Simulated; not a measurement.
Al3Sc: stress against strain

Al3Sc (L1_2, Pm-3m, 17.314 Å³/atom at rest) under an equal strain ε in the (001) plane with the normal axis free, as in a coherent film. PBE in a plane-wave DFT program (PAW, default set), 420 eV, 14×14×14 Γ-centred mesh, Fermi-Dirac smearing 0.10 eV; ions are relaxed within the symmetry of each cell. Stress is positive for a compressed cell.

Here s stands for strain and y for stress xx.

```csv
strain (%),stress xx (GPa)
-1.20,2.57
-0.60,1.25
0.00,0.00
0.60,-1.17
1.20,-2.27
3.00,?
```

Task: Fit y against s with a straight line, and predict the withheld value at s = 3.00.

Result: Means: s 0, y 0.076. About the means, the sum of products is -7.2600 and the sum of squares of s is 3.6000; the slope is their ratio. Least squares gives y = 0.076 - 2.0167·s. Residuals (row less fit): 0.074, -0.036, -0.076, -0.036, 0.074; standard error 0.080 (degrees of freedom: 3). The slope gives the biaxial elastic modulus of this plane = 202 ± 4 GPa. At the withheld row, y = 0.076 - 2.0167 × 3.0 = -5.974 GPa. The calculation gives -5.14 GPa, 0.834 GPa above the prediction (10.8 % of the range of y in the table). The row lies outside the fitted rows, so this is an extrapolation. From the scatter of the fitted rows alone, a prediction at this place has a standard error of 0.154 GPa, so the miss is 5.4 times that.

One order more, fitted to all 11 runs of the series, follows each within 0.01, so the miss is the next term of a smooth law. In a metal these values are sensitive to mesh and smearing; energies are taken to zero smearing, stresses follow the free energy. Rows are the converged runs of the series near zero and its far end; series whose fitted rows scatter by over a few per cent of the range, as at a crossing or softening among them, aren't shown in this form. Most that stay on the fit to the last digits aren't either.
